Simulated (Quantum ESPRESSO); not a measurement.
Output of a Quantum ESPRESSO run (abridged):

```
     G-vector sticks info
     --------------------
     sticks:   dense  smooth     PW     G-vecs:    dense   smooth      PW
     Sum        1291    1021    321                29413    20979    3643

     bravais-lattice index     =            5
     lattice parameter (alat)  =       9.9258  a.u.
     unit-cell volume          =     615.7940 (a.u.)^3
     number of atoms/cell      =           10
     number of atomic types    =            2
     number of electrons       =        48.00
     number of Kohn-Sham states=           29
     kinetic-energy cutoff     =      40.0000  Ry
     charge density cutoff     =     200.0000  Ry
     scf convergence threshold =      1.0E-09
     mixing beta               =       0.4000
     number of iterations used =            8  plain     mixing
     Exchange-correlation= REVPBE
                           (   1   4   4   4   0   0   0)

     crystal axes: (cart. coord. in units of alat)
               a(1) = (   0.463989  -0.267884   0.844365 )
               a(2) = (   0.000000   0.535769   0.844365 )
               a(3) = (  -0.463989  -0.267884   0.844365 )

     reciprocal axes: (cart. coord. in units 2 pi/alat)
               b(1) = (  1.077611 -0.622159  0.394774 )
               b(2) = (  0.000000  1.244318  0.394774 )
               b(3) = ( -1.077611 -0.622159  0.394774 )

     ./al_pbe_v1.uspp.F.UPF
     Pseudo is Ultrasoft + core correction, Zval =  3.0
     Using radial grid of  893 points,  3 beta functions with:
     Q(r) pseudized with  8 coefficients,  rinner =    0.900   0.900   0.900
                                                       0.900   0.900

     ./o_pbe_v1.2.uspp.F.UPF
     Pseudo is Ultrasoft + core correction, Zval =  6.0
     Using radial grid of  737 points,  5 beta functions with:
     Q(r) pseudized with  8 coefficients,  rinner =    0.900   0.900   0.900
                                                       0.900   0.900

     atomic species   valence    mass     pseudopotential
     Al                3.00    26.98150     Al( 1.00)
     O                 6.00    15.99900     O ( 1.00)

     12 Sym. Ops., with inversion, found ( 6 have fractional translation)

   Cartesian axes

     site n.     atom                  positions (alat units)
         1        Al     tau(   1) = (   0.0000000   0.0000000   0.3746447  )
         2        Al     tau(   2) = (   0.0000000   0.0000000   2.1584500  )
         3        Al     tau(   3) = (   0.0000000   0.0000000   0.8919026  )
         4        Al     tau(   4) = (   0.0000000   0.0000000   1.6411920  )
         5        O      tau(   5) = (   0.3219435  -0.0218540   1.4776386  )
         6        O      tau(   6) = (  -0.3219435   0.0218540   1.0554561  )
         7        O      tau(   7) = (  -0.1420456   0.2897383   1.4776386  )
         8        O      tau(   8) = (   0.1420456  -0.2897383   1.0554561  )
         9        O      tau(   9) = (  -0.1798979  -0.2678843   1.4776386  )
        10        O      tau(  10) = (   0.1798979   0.2678843   1.0554561  )

     number of k points=    65  Gaussian smearing, width (Ry)=  0.0037
                       cart. coord. in units 2pi/alat
        k(    1) = (   0.0000000   0.0000000   0.0000000), wk =   0.0039062
        k(    2) = (  -0.1347014  -0.0777699   0.0493468), wk =   0.0234375
        k(    3) = (  -0.2694028  -0.1555398   0.0986935), wk =   0.0234375
   [... 62 lines left out ...]

     Dense  grid:    29413 G-vectors     FFT dimensions: (  48,  48,  48)

     Smooth grid:    20979 G-vectors     FFT dimensions: (  40,  40,  40)

     Initial potential from superposition of free atoms

     starting charge      47.9901, renormalised to      48.0000

     Self-consistent Calculation

     iteration #  1     ecut=    40.00 Ry     beta= 0.40
     Davidson diagonalization with overlap
     ethr =  1.00E-02,  avg # of iterations =  2.6

     total energy              =    -221.60404952 Ry
     estimated scf accuracy    <       2.14329285 Ry

     iteration #  2     ecut=    40.00 Ry     beta= 0.40
     Davidson diagonalization with overlap
     ethr =  4.47E-03,  avg # of iterations =  2.0

     total energy              =    -222.06967887 Ry
     estimated scf accuracy    <       0.06173568 Ry

     iteration #  3     ecut=    40.00 Ry     beta= 0.40
     Davidson diagonalization with overlap
     ethr =  1.29E-04,  avg # of iterations =  6.2

     total energy              =    -222.07236810 Ry
     estimated scf accuracy    <       0.02464055 Ry

   [... 6 blocks of this kind left out ...]

     iteration # 10     ecut=    40.00 Ry     beta= 0.40
     Davidson diagonalization with overlap
     ethr =  7.08E-10,  avg # of iterations =  2.0

     total energy              =    -222.07515761 Ry
     estimated scf accuracy    <          4.9E-09 Ry

     iteration # 11     ecut=    40.00 Ry     beta= 0.40
     Davidson diagonalization with overlap
     ethr =  1.01E-11,  avg # of iterations =  2.1

     End of self-consistent calculation

          k = 0.0000 0.0000 0.0000 (  2633 PWs)   bands (ev):

   -11.8033  -9.7326  -9.4835  -9.4835  -9.1675  -9.1675   0.3884   1.3059
     1.7318   1.7318   2.7840   2.9883   2.9883   3.9117   4.0792   5.6012
     5.6012   5.7655   5.7655   6.4914   6.4914   6.8721   6.8721   6.8938
    12.3570  15.5820  16.7503  17.8711  18.0395

          k =-0.1347-0.0778 0.0493 (  2617 PWs)   bands (ev):

   -11.7299  -9.7560  -9.5339  -9.4970  -9.2050  -9.1731   0.4725   1.1355
     1.6248   2.1122   2.4113   2.9195   3.5240   4.2218   4.2593   5.2978
     5.5888   5.6698   5.8264   6.3046   6.3664   6.6689   6.8618   6.8783
    12.7320  15.8583  16.5310  17.6590  17.7631

   [... 63 blocks of this kind left out ...]

     the Fermi energy is    11.2089 ev

!    total energy              =    -222.07515761 Ry
     estimated scf accuracy    <          3.7E-10 Ry
     smearing contrib. (-TS)   =      -0.00000000 Ry
     internal energy E=F+TS    =    -222.07515761 Ry

     The total energy is F=E-TS. E is the sum of the following terms:
     one-electron contribution =     -43.86002592 Ry
     hartree contribution      =      56.19175817 Ry
     xc contribution           =     -62.32332557 Ry
     ewald contribution        =    -172.08356429 Ry

     convergence has been achieved in  11 iterations

     Forces acting on atoms (cartesian axes, Ry/au):

     atom    1 type  1   force =     0.00000000    0.00000000   -0.00119923
     atom    2 type  1   force =     0.00000000    0.00000000    0.00119923
     atom    3 type  1   force =     0.00000000   -0.00000000    0.00119923
     atom    4 type  1   force =    -0.00000000    0.00000000   -0.00119923
     atom    5 type  2   force =     0.00006752   -0.00011695   -0.00000000
     atom    6 type  2   force =    -0.00006752    0.00011695    0.00000000
     atom    7 type  2   force =     0.00006752    0.00011695    0.00000000
     atom    8 type  2   force =    -0.00006752   -0.00011695   -0.00000000
     atom    9 type  2   force =    -0.00013504   -0.00000000    0.00000000
     atom   10 type  2   force =     0.00013504   -0.00000000    0.00000000

     Total force =     0.002421     Total SCF correction =     0.000005

          total   stress  (Ry/bohr**3)                   (kbar)     P=      -52.13
  -0.00036735   0.00000000  -0.00000000          -54.04        0.00       -0.00
   0.00000000  -0.00036735  -0.00000000            0.00      -54.04       -0.00
   0.00000000  -0.00000000  -0.00032844            0.00       -0.00      -48.31

   JOB DONE.
```

### Question
Write an input that gives this output.

### Answer
Other spellings and defaults could give the same log, and not every line can be read from it. The input that was run (DFT, revPBE, plane waves, GBRV 1.5 ultrasoft (PBE) pseudopotentials):

```fortran
&CONTROL
  calculation = 'scf'
  prefix = 'Al2O3'
  outdir = './tmp'
  pseudo_dir = './'
  tprnfor = .true.
  tstress = .true.
/
&SYSTEM
  ibrav = 5
  celldm(1) = 9.9258186662
  celldm(4) = 0.569428115293
  nat = 10
  ntyp = 2
  ecutwfc = 40
  ecutrho = 200
  occupations = 'smearing'
  smearing = 'gauss'
  degauss = 0.0036749
  input_dft = 'revpbe'
/
&ELECTRONS
  conv_thr = 1.0d-9
  mixing_beta = 0.4
/
ATOMIC_SPECIES
Al    26.9815  al_pbe_v1.uspp.F.UPF
O     15.9990  o_pbe_v1.2.uspp.F.UPF
ATOMIC_POSITIONS {angstrom}
Al    0.0000000000    0.0000000000    1.9678276917
Al    0.0000000000    0.0000000000   11.3372953083
Al    0.0000000000    0.0000000000    4.6847338083
Al    0.0000000000    0.0000000000    8.6203891917
O     1.6910138233   -0.1147884997    7.7613217500
O    -1.6910138233    0.1147884997    5.5438012500
O    -0.7460971549    1.5218551790    7.7613217500
O     0.7460971549   -1.5218551790    5.5438012500
O    -0.9449166684   -1.4070666793    7.7613217500
O     0.9449166684    1.4070666793    5.5438012500
K_POINTS {automatic}
8 8 8  0 0 0
```

The starting cell comes from a database of computed structures (which also holds hypothetical and non-ambient phases and stackings), without a prior relaxation at this level. Its lattice was rescaled by a random factor within 2.5 % of one. With a pressure of about -5 GPa the cell is away from its equilibrium volume at this level.
